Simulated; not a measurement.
Consider the energy of the planar defects of cell A: its excess over the perfect crystal divided by two times its cross-section, so a mean of the two. Reaction: 40 TiN (rock salt) → cell A.

Cell A: a periodic cell of TiN (rock salt, Fm-3m) with two planar defects parallel to (310), composition Ti40N40, 28.5 Å² in cross-section and 28.1 Å long, its in-plane vectors held at the host's; metallic (partly filled levels) with PBE; spin state with PBE: run without spin, k-point mesh 5×3×1.
```xyz
80
Lattice="4.2470 0.0000 0.0000 0.0000 6.7151 0.0000 0.0000 0.0000 28.1032" Properties=species:S:1:pos:R:3 pbc="T T T"
Ti     0.0000     2.6584     1.9890
Ti     0.0000     3.9511     5.8378
N      0.0000     3.3060     3.8452
Ti     2.1235     4.3541     0.8653
Ti     2.1235     0.6067     2.4260
Ti     2.1235     5.9991     5.1666
Ti     2.1235     1.9485     6.5231
N      2.1235     6.6074     0.4714
N      2.1235     5.3005     3.1305
N      2.1235     1.2770     4.5039
Ti     2.1235     3.3243     3.8681
N      2.1235     2.6173     1.9252
N      2.1235     3.9773     5.8718
Ti     4.2470     6.5406     0.5349
Ti     0.0000     5.3101     3.1701
Ti     0.0000     1.2522     4.5015
N      0.0000     4.5197     0.9836
N      4.2470     0.5970     2.4155
N      0.0000     5.9732     5.1569
N      4.2470     1.9528     6.5092
Ti     0.0000     2.6192     8.5337
Ti     0.0000     4.2381    12.7964
N      0.0000     3.3174    10.5689
Ti     2.1235     4.6682     7.8580
Ti     2.1235     0.6464     9.1945
Ti     2.1235     5.9576    11.7049
Ti     2.1235     2.0766    13.1591
N      2.1235     6.6654     7.1870
N      2.1235     5.3102     9.8494
N      2.1235     1.3054    11.2810
Ti     2.1235     3.3115    10.5260
N      2.1235     2.6443     8.5403
N      2.1235     4.0911    12.6992
Ti     0.0000     6.6692     7.1718
Ti     0.0000     5.2968     9.8268
Ti     0.0000     1.2868    11.2668
N      4.2470     4.6399     7.8242
N      4.2470     0.6253     9.1899
N      4.2470     6.0018    11.7738
N      0.0000     1.9980    13.2254
Ti     2.1235     2.5645    16.0406
Ti     2.1235     1.2718    19.8895
N      2.1235     1.9169    17.8968
Ti     0.0000     0.8688    14.9169
Ti     0.0000     4.6162    16.4776
Ti     0.0000     5.9389    19.2182
Ti     4.2470     3.2744    20.5747
N      4.2470     5.3307    14.5230
N      4.2470     6.6375    17.1821
N      4.2470     3.9458    18.5555
Ti     0.0000     1.8986    17.9197
N      4.2470     2.6055    15.9768
N      4.2470     1.2456    19.9234
Ti     2.1235     5.3974    14.5865
Ti     2.1235     6.6279    17.2217
Ti     2.1235     3.9707    18.5531
N      2.1235     0.7032    15.0352
N      2.1235     4.6259    16.4671
N      2.1235     5.9649    19.2085
N      2.1235     3.2701    20.5608
Ti     2.1235     2.6037    22.5853
Ti     2.1235     0.9847    26.8480
N      2.1235     1.9055    24.6205
Ti     0.0000     0.5547    21.9096
Ti     0.0000     4.5765    23.2461
Ti     0.0000     5.9805    25.7565
Ti     0.0000     3.1463    27.2107
N      0.0000     5.2727    21.2386
N      0.0000     6.6278    23.9010
N      0.0000     3.9175    25.3326
Ti     0.0000     1.9114    24.5777
N      4.2470     2.5786    22.5919
N      0.0000     1.1318    26.7508
Ti     2.1235     5.2689    21.2234
Ti     2.1235     6.6413    23.8784
Ti     2.1235     3.9360    25.3184
N      2.1235     0.5830    21.8758
N      2.1235     4.5976    23.2415
N      2.1235     5.9362    25.8254
N      2.1235     3.2249    27.2770
```

Reference: TiN (rock salt, Fm-3m), 2 atoms in the cell, the relaxed perfect crystal repeated, atoms not moved again; metallic (partly filled levels) with PBE; spin state with PBE: run without spin, k-point mesh 5×3×31 on the run's own vectors.

Computed with an electronic-structure code (plane waves, PAW), the program's default PAW set, cutoff 420 eV, 500 eV for r2SCAN. The structures are at rest with PBE, within the held lattices; other levels are single points on them. Neutral cells; Fermi-Dirac smearing of at most 0.05 eV in the solids, energies taken to zero width. The lattices are those relaxed with PBE, so at other levels the solids can be strained, which adds to the spread. Larger cells are relaxed from a start prepared with the learned potential CHGNet, on a coarser mesh till forces fall under 0.03 eV/Å, which some starts already meet. A dispersion term (D3(BJ), or D4 for r2SCAN) was computed beside these levels and is taken off wherever the name lacks it. The PAW files were made for PBE and serve at the other functionals too. Space groups of crystals are read within 0.01 Å. Static lattices, no vibrational contributions. The structures are the rest points that the relaxations reached, not proven lowest. No correction for cell size. The meshes may leave some tens of mJ/m² unsettled. Cell A has symmetry Pmn2₁ within 0.02 Å and got no random move, so less symmetric positions, which may lie lower, weren't tried. Values are rounded to 10 mJ/m².

**Question.** Predict the value from PBE.

**Answer.** 1900 mJ/m², for 40 TiN (rock salt) → cell A.

**Question.** What do the other levels give, and how wide is the spread?

**Answer.** 
```tsv
Functional	value (mJ/m²)	less PBE
r2SCAN	2100	200
```

The levels shown span 200 mJ/m², from PBE (1900) to r2SCAN (2100).

The program is an electronic-structure code.
